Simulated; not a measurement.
Start from SnSe₂ in the CdI2 type structure (space group P-3m1, No. 164; a = 3.8258 Å, c = 6.2309 Å; layered, stacked along the Cartesian z axis). Axes: x lies along a and z along c of the hexagonal cell.

Method: Kohn–Sham DFT with the r2SCAN+rVV10 functional, run with PAW and 500 eV plane waves, no SOC.

For the base:

| Item | Result |
|---|---|
| Width of the top valence band | 1.56 eV |
| Band gap | 0.94 eV |
| Smallest direct gap | 1.49 eV |
| Gap character | indirect, K–Γ (71 % along) → k = (0, -1/2, 1/3) in the run's primitive reciprocal basis |

Modification: tensile biaxial strain of 1.53 % in the plane normal to [001], as in epitaxy on a mismatched substrate; the out-of-plane cell vector and the atoms relax.

Q: Predict the new out-of-plane strain, width of the top valence band, band gap, smallest direct gap and gap character.

A: The out-of-plane strain amounts to -1.44 %; the width of the top valence band goes up by 0.07 eV (1.56 eV → 1.63 eV); the band gap decreases by 0.12 eV to 0.82 eV; the smallest direct gap drops by 0.38 eV, from 1.49 eV to 1.11 eV; the gap character goes from indirect, K–Γ (71 % along) → k = (0, -1/2, 1/3) in the run's primitive reciprocal basis to indirect, K–Γ (79 % along) → k = (0, 0.400, -1/3) in the run's primitive reciprocal basis.

The band edges were sought on a 10×10×6 mesh and along high-symmetry lines. Both edges move by just one sampling step, so their positions are rough. The two runs set the cell's axes differently, so the sign change of the last k component is no physical shift.

Stability against distortions was not tested.
